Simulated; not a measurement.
Step 3 of the relaxation of N vacancy (broken-bond start) in zinc-blende GaN, charge +1: positions (Å) and forces (eV/Å). Calculation: PBE, PAW (plane waves to 420 eV). 2×2×2 shifted k-points, no spin polarisation. The relaxation began from host sites, with one Ga neighbour pushed 0.95 Å away from the vacancy and small random moves. Other starts of this defect can end lower.

```
63
Lattice="9.0971 0.0000 0.0000 0.0000 0.0000 -9.0971 0.0000 9.0971 0.0000" Properties=species:S:1:pos:R:3:forces:R:3 pbc="T T T"
Ga     0.0136    -0.0228    -0.0044   -0.0919    0.2083   -0.0084
Ga    -0.3654     1.9299    -2.6273    1.2068    0.9082    1.0537
Ga     2.2274     2.3400    -0.0418    0.0969   -0.0127    0.0921
Ga     2.2654    -0.0024    -2.2858    0.1787   -0.1120    0.3019
N      1.1511     1.1024    -3.4393   -0.4462    0.2085   -0.2617
N      3.3842     1.1677    -1.1472   -0.1881   -0.1636    0.0869
N      3.3859     3.4299    -3.3945    0.0569   -0.1996    0.0495
Ga     0.0415     4.5239    -0.0384    0.0922    0.0920    0.0717
Ga     0.0160     6.8130    -2.2840   -0.1922    0.0950    0.0738
Ga     2.2784     6.8401     0.0050   -0.0749   -0.1794    0.0016
Ga     2.2676     4.5305    -2.2191   -0.3155    0.0977   -0.1414
N      1.1385     7.9576    -1.1412    0.0149    0.0003   -0.1063
N      1.1312     5.6696    -3.4128    0.0816   -0.2296    0.2457
N      3.3934     5.6831    -1.1331    0.1739    0.0583    0.1413
N      3.4068     7.9605    -3.4134   -0.0426   -0.0336   -0.0199
Ga     0.0067    -0.0482    -4.6079   -0.0886   -0.1518   -0.0811
Ga    -0.0120     2.2761    -6.8291    0.0653    0.0818   -0.0844
Ga     2.2703     2.3117    -4.5575    0.0150   -0.2370    0.0049
Ga     2.2769     0.0168    -6.8314    0.0381    0.0139   -0.0768
N      1.1314     3.4099    -5.6943   -0.0622    0.1081   -0.0546
N      1.1243     1.1645    -7.9871    0.0449   -0.0408   -0.0693
N      3.4069     1.1474    -5.6810   -0.0936    0.0383    0.0048
N      3.4116     3.4194    -7.9757   -0.2424   -0.2185    0.1101
Ga     0.0014     4.5625    -4.5719    0.0415   -0.2246    0.0612
Ga    -0.0036     6.8066    -6.8358   -0.0313    0.0134   -0.0444
Ga     2.2792     6.8063    -4.5506    0.0973    0.1025   -0.0370
Ga     2.2703     4.5455    -6.8436    0.0933    0.0172    0.2480
N      1.1480     7.9417    -5.7103    0.0064   -0.0354   -0.0412
N      1.1418     5.6748    -7.9637   -0.0598    0.0973   -0.2431
N      3.4109     5.6855    -5.6922   -0.0981   -0.0547   -0.0589
N      3.4096     7.9683    -7.9622    0.0051    0.0543    0.0673
Ga     4.5354     0.0098     0.0025   -0.0567    0.0542    0.0364
Ga     4.5298     2.2814    -2.2570    0.1585    0.0271   -0.3163
Ga     6.8006     2.2768    -0.0032    0.0917    0.1970   -0.0072
Ga     6.7650    -0.0551    -2.2715   -0.1428   -0.1415   -0.0714
N      5.6764     3.4142    -1.1412   -0.0285    0.0249    0.0709
N      5.6824     1.1377    -3.4109   -0.1374    0.0763    0.0496
N      7.9132     1.1057    -1.1284    0.0783   -0.1756   -0.2008
N      7.9111     3.4132    -3.4611    0.0510    0.0729    0.0155
Ga     4.5343     4.5443     0.0144    0.2209    0.2059   -0.2574
Ga     4.5347     6.8129    -2.2785   -0.0634   -0.0310   -0.0115
Ga     6.8275     6.8049    -0.0011   -0.0278    0.0918    0.0912
Ga     6.7984     4.5505    -2.2747    0.0937   -0.0498    0.0791
N      5.6608     7.9391    -1.1231   -0.0262   -0.0250   -0.0473
N      5.6848     5.6855    -3.4131   -0.0638    0.0423   -0.0389
N      7.9680     5.6710    -1.1514    0.1746   -0.1657   -0.0749
N      7.9625     7.9649    -3.4114    0.0169   -0.0686   -0.0315
Ga     4.5425     0.0008    -4.5521   -0.0276   -0.0298   -0.0271
Ga     4.5373     2.2686    -6.8317   -0.0714    0.0119   -0.1045
Ga     6.7592     2.2838    -4.6027   -0.1650   -0.1997   -0.2252
Ga     6.8209    -0.0105    -6.8293    0.0063    0.0723   -0.0380
N      5.6608     3.4265    -5.7097   -0.0197    0.0204   -0.0623
N      5.6894     1.1414    -7.9635   -0.1020   -0.0783    0.0174
N      7.9609     1.1414    -5.6868   -0.1240   -0.0519   -0.0439
N      7.9729     3.4184    -7.9929   -0.0099   -0.1552   -0.0074
Ga     4.5354     4.5624    -4.5508    0.0187    0.0312    0.0146
Ga     4.5473     6.8228    -6.8235    0.0047    0.0894   -0.0086
Ga     6.8177     6.8280    -4.5538   -0.0122   -0.0600    0.0016
Ga     6.8234     4.5565    -6.8458    0.0069    0.0390    0.0690
N      5.6864     7.9651    -5.6884   -0.0676   -0.0373    0.0052
N      5.6812     5.6892    -7.9633   -0.0009   -0.0413   -0.0479
N      7.9539     5.6844    -5.6869   -0.0312    0.0291   -0.0916
N      7.9639     7.9581    -7.9674   -0.0260   -0.0778   -0.0232
```

The cell's energy here lies 0.53 eV above the relaxed end, reached after 7 steps.
